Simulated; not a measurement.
Zincblende (cubic) BN under load, which lowers its space group to R3m, PBE, rigid bands run with an electronic-structure code. Condition of this run: biaxial stress in (111) of 27 GPa (compression positive) (the target of the relaxation). Band gap 4.43 eV, N_c = 2.17e19 cm⁻³ and N_v = 4.90e19 cm⁻³ at 300 K, conductivity masses of 0.387 mₑ (electrons) and 0.662 mₑ (holes). Take k_BT = 0.02585 eV.

Problem. Find the intrinsic carrier density and the intrinsic Fermi level.

Solution. n_i = √(N_c N_v) exp(−E_g/2k_BT) = 3.26e19 × exp(−4.43/(2 × 0.02585)) = 2.0e-18 cm⁻³. The level lies (k_BT/2) ln(N_v/N_c) = 11 meV from mid-gap (positive towards the conduction band). Each 0.1 eV added to the gap lowers n_i by a factor of 6.9.

Problem. A film of it is 5 nm thick. Estimate the confinement energies in an infinite well.

Solution. ħ²π²/(2m t²) = 0.376 eV·nm²/(m/mₑ × t²) gives 38.9 meV for electrons and 22.7 meV for holes, so the gap would widen to about 4.49 eV. Finite barriers and nonparabolic bands lower this, and with several valleys or bands the heaviest mass along the normal sets the lowest level, not this average.

Problem. What thermal injection velocity √(2k_BT/πm) limits a ballistic channel?

Solution. 8.65e6 cm/s for electrons and 6.61e6 cm/s for holes, a ratio of √(m_h/m_e) = 1.31, for dilute carriers.

Rigid bands with the computed gap; masses take one relaxation time for all states. Spin-orbit coupling is left out. Geometry: cell and atoms relaxed with PBEsol.
